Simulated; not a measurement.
Cubic perovskite SrVO3 was calculated with PBE (PAW).

Input:

Input:
```yaml
crystal:
  lattice:
    - [3.933535622, 0.0, 0.0]
    - [0.0, 3.933535622, 0.0]
    - [0.0, 0.0, 3.933535622]
  atoms:
    - { symbol: Sr, position: [0.0, 0.0, 0.0] }
    - { symbol: V, position: [0.5, 0.5, 0.5] }
    - { symbol: O, position: [0.5, 0.0, 0.5] }
    - { symbol: O, position: [0.0, 0.5, 0.5] }
    - { symbol: O, position: [0.5, 0.5, 0.0] }
basis:
  ecutwfc: 520
  ecutrho_ratio: 4
  xc_grid: 2
kpoints:
  mp_grid: { grid: [14, 14, 14] }
hamiltonian:
  xc: pbe
  dispersion: none
  pseudopotentials: { kind: paw }
scf:
  occupations: { method: fermi_dirac, width: 0.05 }
  convergence: { dr2_threshold: 0.0000000005 }
output:
  forces: true
  stress: true
  eigenvalues: true
```

**Question.** How many irreducible k-points, plane waves at Γ does the program set up, and what pressure does the run end with?

**Answer.** 120 irreducible k-points, 1647 plane waves at Γ; P = -9.27 GPa, so the cell is stretched and would shrink at this level.

From the output:

```
Crystal: 5 atoms, lattice volume = 60.862 Å³
Basis set: ecut = 520 eV, 1647 PW (Γ), exchange–correlation on 60×60×60 points (8 copies of the dense FFT grid, shifted against one another)
Bands: 26, of which v1, the nominal top of the filled ones, is band 21 counted from 1 (20 counted from 0)
Symmetry: 48 space group operations
Space group: Pm-3m (ITA 221), of the structure as read, at distance tolerance 3.9e-5 Å
k-points: 120 of 2744
Functional: x = pbe(κ = 0.804, μ = 0.2195149727645171), c = pbe(β = 0.06672455060314922)
SCF iter   1: F=—  HF=-8165.167444 eV  |F-HF|=—  |Δ(HF+E_count)|=         —  Δρ=3.40e-3  dr2=6.80e-3
SCF iter   2: F=—  HF=-8165.171174 eV  |F-HF|=—  |Δ(HF+E_count)|=   3.73e-3  Δρ=1.91e-3  dr2=2.26e-3
  ...
SCF iter   9: F=—  HF=-8165.170822 eV  |F-HF|=—  |Δ(HF+E_count)|=   2.80e-9  Δρ=6.32e-7  dr2=5.81e-10
SCF iter  10: F=-8165.170822 eV  HF=-8165.170822 eV  |F-HF|=2.73e-12  |Δ(HF+E_count)|=  1.96e-10  Δρ=1.06e-7  dr2=6.01e-12
SCF 1 converged in 10 iterations: F = -8165.170822 eV  dr2 = 6.01e-12
SCF converged after 10 iterations
Free energy (F): -8165.170822 eV
Internal energy: -8165.152734 eV  (E = F + TS)
E sigma→0 (E₀):  -8165.161778 eV
Fermi energy:    11.336130 eV
--- Forces (eV/Å), atoms counted from 1 ---
  atom   1  Sr    -0.00000000     0.00000000    -0.00000000
  atom   2  V      0.00000000     0.00000000     0.00000000
  atom   3  O      0.00000000    -0.00000000     0.00000000
  atom   4  O      0.00000000     0.00000000     0.00000000
  atom   5  O      0.00000000     0.00000000    -0.00000000
--- Stress (GPa, compression-positive) ---
       -9.272113      -0.000000       0.000000
        0.000000      -9.272113       0.000000
        0.000000       0.000000      -9.272113
  P = ⅓ Tr σ = -9.2721 GPa (-92.721 kbar)
```

The cell is one volume of an energy–volume scan, off the minimum.

Note: this is a single point without spin polarisation, with the atoms held on the ideal cubic sites; no distorted or magnetic state was tried.
